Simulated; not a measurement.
**Effect of Fe → Te on FeS2**

The reference is FeS2 (space group Pnnm, No. 58; a = 4.367 Å, b = 5.333 Å, c = 3.344 Å; non-magnetic).

Perturbation: Te takes the place of Fe on all its sites; the structure is relaxed again.

Method: PBEsol (PAW, spin-orbit coupling left out). Γ-centred 8×8×12 mesh, Fermi–Dirac width 0.05 eV, for the changed cell.

| quantity | base | changed | shift |
|---|---|---|---|
| density | 5.11 g/cm³ | 4.39 g/cm³ | -0.729 g/cm³ |
| space group | Pnnm (No. 58) | Pnnm (No. 58) | – |
| shortest interatomic distance | 2.192 Å | 2.628 Å | +0.4352 Å |
| band gap | 0.92 eV | zero | – |

Final structure:

```xyz
6
Lattice="6.0606 0.0000 0.0000 0.0000 6.3313 0.0000 0.0000 0.0000 3.7834" Properties=species:S:1:pos:R:3 pbc="T T T"
Te     0.0000     0.0000     0.0000
Te     3.0303     3.1656     1.8917
S      1.4423     2.2692     0.0000
S      4.4726     0.8965     1.8917
S      1.5880     5.4348     1.8917
S      4.6183     4.0621     0.0000
```

Cost of the whole job for the changed cell (relaxation, final SCF and bands): very roughly 7 core-minutes.

With Te present, leaving out spin-orbit coupling can change the band edges. Stability against distortions was not tested. As relaxed here, TeS2 is a hypothetical phase, not in the database extracts checked. Seeded moments were not kept for the base. All final runs are without spin polarisation. TeS2 changed shape or symmetry markedly on relaxing and may have left the parent's structure type. The zero or small gap of TeS2 can change with the level of theory.
